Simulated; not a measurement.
Starting structure for O on the 1x1 (110) surface of zinc-blende GaAs (cut with top plane As + Ga), one in a 2x1 cell, started at the site 'top As'.

Host crystal: zinc-blende GaAs, with a band gap (PBE, scalar-relativistic without spin-orbit coupling).

```
CELL_PARAMETERS angstrom
      8.12558     0.00000     0.00000
      0.00000     5.74565     0.00000
      0.00000     0.00000    27.50000
ATOMIC_POSITIONS crystal
  As 0.00000 0.76212 0.34384
  As 0.50000 0.76212 0.34384
  Ga 0.25000 0.55290 0.36878
  Ga 0.75000 0.55290 0.36878
  As 0.25000 0.22684 0.42632
  As 0.75000 0.22684 0.42632
  Ga 0.00000 0.97491 0.42348
  Ga 0.50000 0.97491 0.42348
  As 0.00000 0.73504 0.50000
  As 0.50000 0.73504 0.50000
  Ga 0.25000 0.48141 0.50000
  Ga 0.75000 0.48141 0.50000
  As 0.25000 0.22684 0.57368
  As 0.75000 0.22684 0.57368
  Ga 0.00000 0.97492 0.57653
  Ga 0.50000 0.97492 0.57653
  As 0.00000 0.76211 0.65617
  As 0.50000 0.76211 0.65617
  Ga 0.25000 0.55290 0.63122
  Ga 0.75000 0.55290 0.63122
  O  0.00000 0.76211 0.72526
```

The numbers are results of PBE (plane waves to 420 eV, PAW), not measurements.

Set-up: 21 atoms, 8.6 Å thick at the start under the adsorbate (thin: gaps and levels are the slab's own); mesh 3x4x1; 0.01 eV smearing; dipole correction on; 8 atoms held, the rest relaxed; held to the start's symmetry, so lower structures may exist; spin-polarised, no spin-orbit, no U, no dispersion correction. Held atoms (counted from 1): 1, 2, 3, 4, 5, 6, 7, 8.

Q: Which atoms move most when this structure relaxes, how far, and what energy is gained?

A: the energy falls by 1.29 eV. The run ends with a moment of 0.0 μB a cell. At the end it is bonded to As. In PBE it is, or lies within 0.03 eV of, the lowest of the starts that converged. Moves over a fifth of the largest (Å, atoms counted from 1):

| atom | Δx | Δy | Δz |
|---|---|---|---|
| O21 | 0.00 | 1.11 | -0.84 |

Path of the relaxation:

| step | E − E_final (eV) |
|---|---|
| 1 | 1.294 |
| 2 | 0.592 |
| 4 | 0.151 |
| 5 | 0.086 |
| 6 | 0.042 |
| 7 | 0.012 |
| 9 | 0.001 |
| 10 | 0.000 |
